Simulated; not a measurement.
**Ga2O3 with two functionals**

Take Ga$_{2}$O$_{3}$ (space group C2/m, No. 12; a = 12.456 Å, b = 3.083 Å, c = 5.877 Å, α = 90.00°, β = 103.70°, γ = 90.00°) as the base.

(Cell as relaxed with PBE.)

Levels (PAW, earlier PAW set): PBE (420 eV, no SOC); PBEsol (420 eV, scalar-relativistic without spin-orbit coupling).

Each level relaxes its own structure.

```csv
quantity,PBE,PBEsol
volume per atom,10.96 Å³,[?]
space group,C2/m (No. 12),[?]
band gap,2.01 eV,[?]
gap character,"indirect, k = (0.455, -0.455, -1/2) in the run's primitive reciprocal basis → Γ",[?]
```

**Question.** What does PBEsol give?

**Answer.** 
- volume per atom, PBEsol: 10.56 Å³
- space group, PBEsol: C2/m (No. 12)
- band gap, PBEsol: 2.22 eV
- gap character, PBEsol: indirect, k = (0.455, -0.455, -1/2) in the run's primitive reciprocal basis → Γ

PBE's volume per atom lies 0.405 Å³ above PBEsol's (3.8 %); PBE's band gap lies 0.21 eV below PBEsol's; the two agree on the space group and gap character. Neither level is exact; PBEsol is the comparison here, not a measurement.

No phonon test of stability was made.
